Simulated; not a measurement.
A geometry from early in the relaxation of F on the 1x1 (110) surface of 3C silicon carbide (cut with top plane C + Si), one in a 1x1 cell, started at the site 'hollow Si'.

Host crystal: 3C silicon carbide, with a band gap (PBE, scalar-relativistic without spin-orbit coupling).

```yaml
crystal:
  lattice:
    - [3.09713, 0.00000, 0.00000]
    - [0.00000, 4.38000, 0.00000]
    - [0.00000, 0.00000, 27.00000]
  atoms:
    - { symbol: C, position: [0.00000, 0.73682, 0.35704] }
    - { symbol: Si, position: [0.50000, 0.54251, 0.36602] }
    - { symbol: C, position: [0.50000, 0.23708, 0.41341] }
    - { symbol: Si, position: [0.00000, 0.99317, 0.41191] }
    - { symbol: C, position: [0.00000, 0.74537, 0.47117] }
    - { symbol: Si, position: [0.50000, 0.49527, 0.47189] }
    - { symbol: C, position: [0.50000, 0.24533, 0.52883] }
    - { symbol: Si, position: [0.00000, 0.99523, 0.52811] }
    - { symbol: C, position: [0.00000, 0.73700, 0.58659] }
    - { symbol: Si, position: [0.50000, 0.49309, 0.58809] }
    - { symbol: C, position: [0.50000, 0.23672, 0.64296] }
    - { symbol: Si, position: [0.00000, 0.04241, 0.63398] }
    - { symbol: F, position: [0.00000, 0.23672, 0.68963] }
```

Slab: 13 atoms, 7.7 Å thick at the start under the adsorbate (thin: gaps and levels are the slab's own); k 6x6x1, smearing 0.01 eV, dipole-corrected; one frame; held to the start's symmetry, so lower structures may exist; spin-polarised, no spin-orbit, no U, no dispersion correction.

Question: Which of the free atoms feel forces over three tenths of the largest in PBE, and what are they? Held atoms (counted from 1): 1, 2, 3, 4, 5, 6.

Answer: 

```json
[
 {"atom": "C11", "Fx (eV/Å)": "0.00", "Fy": "0.04", "Fz": "-4.56"},
 {"atom": "F13", "Fx (eV/Å)": "0.00", "Fy": "-0.31", "Fz": "3.43"}
]
```
